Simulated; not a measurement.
Start of a relaxation of Ga(N,As) alloy cell Ga8As3N5 (wurtzite start), prepared with a machine-learned potential:

```
CELL_PARAMETERS angstrom
      7.41826     0.02119     0.00503
      0.01811     6.04152     0.00630
      0.00386     0.00593     5.63118
ATOMIC_POSITIONS crystal
  Ga 0.95891 0.28830 0.95569
  Ga 0.53921 0.36759 0.02808
  Ga 0.28845 0.79282 0.02917
  Ga 0.70264 0.86165 0.02825
  Ga 0.29031 0.14022 0.44590
  Ga 0.70463 0.14502 0.52367
  Ga 0.50782 0.66122 0.51005
  Ga 0.00199 0.73040 0.44176
  As 0.98711 0.31384 0.38748
  N  0.52042 0.34885 0.38003
  N  0.28810 0.81441 0.37656
  N  0.71482 0.84401 0.38010
  As 0.27355 0.17119 0.88033
  N  0.71898 0.16169 0.87895
  N  0.51703 0.66442 0.87712
  As 0.98603 0.69436 0.88486
```

The numbers are results of PBE (plane waves to 420 eV, PAW), not measurements. Spin–orbit coupling is left out. Its k-point mesh 3×4×4, Fermi–Dirac width 0.01 eV.

Held fixed: nothing of the cell; free forces relaxed under 0.03 eV/Å.

Question: What does it relax into, and how much energy is released?

Answer: The energy falls by 0.359 eV, and the end has space group P1.

```
CELL_PARAMETERS angstrom
      7.16894     0.01530     0.00602
      0.01277     6.01932     0.00830
      0.00443     0.00768     5.70896
ATOMIC_POSITIONS crystal
  Ga 0.95321 0.29407 0.95316
  Ga 0.52797 0.36195 0.02590
  Ga 0.29082 0.79608 0.02984
  Ga 0.71225 0.86010 0.02839
  Ga 0.29472 0.14813 0.45115
  Ga 0.71306 0.14999 0.52474
  Ga 0.50652 0.65880 0.51965
  Ga 0.00195 0.72524 0.45551
  As 0.99431 0.32480 0.37028
  N  0.51543 0.34465 0.37919
  N  0.28011 0.82106 0.37616
  N  0.72354 0.84456 0.38277
  As 0.26359 0.16367 0.87077
  N  0.71394 0.15886 0.87706
  N  0.51711 0.66383 0.88650
  As 0.99146 0.68421 0.87694
```
